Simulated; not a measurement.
Consider Bi (space group R-3m, No. 166; a = 4.533 Å, c = 11.653 Å (hexagonal axes); relaxed with 0.1 eV smearing). Axes: x lies along a and z along c of the hexagonal cell.

(Cell as relaxed with PBE-D3(BJ).)

Levels (PAW, earlier PAW set): PBE-D3(BJ) (420 eV, no SOC); r2SCAN+rVV10 (500 eV, scalar-relativistic without spin-orbit coupling).

Each level relaxes its own structure.

```json
[
 {"base": "volume per atom", "PBE-D3(BJ)": "34.56 Å³", "r2SCAN+rVV10": "35.53 Å³"},
 {"base": "lattice parameter a", "PBE-D3(BJ)": "4.533 Å", "r2SCAN+rVV10": "4.520 Å"},
 {"base": "band gap", "PBE-D3(BJ)": "zero", "r2SCAN+rVV10": "zero"}
]
```

Perturbation: uniaxial strain ε_yy = −1.05 %, all other strain components held at zero, atoms relaxed at fixed cell.

```tsv
quantity	PBE-D3(BJ)	r2SCAN+rVV10
energy relative to the base (free energy F)	+0.9 meV/atom	(withheld)
pressure (mean of the normal stresses, compression positive)	0.5 GPa	(withheld)
shortest interatomic distance	3.087 Å	(withheld)
```

**Question.** What does r2SCAN+rVV10 give?

**Answer.** 
- energy relative to the base (free energy F), r2SCAN+rVV10: +0.9 meV/atom
- pressure (mean of the normal stresses, compression positive), r2SCAN+rVV10: 0.5 GPa
- shortest interatomic distance, r2SCAN+rVV10: 3.060 Å

PBE-D3(BJ)'s shortest interatomic distance lies 0.027 Å above r2SCAN+rVV10's (0.9 %); the two agree on the energy relative to the base and pressure. Neither level is exact; r2SCAN+rVV10 is the comparison here, not a measurement.

Spin-orbit coupling, missing from the scalar runs, can matter with Bi. No phonon test of stability was made.
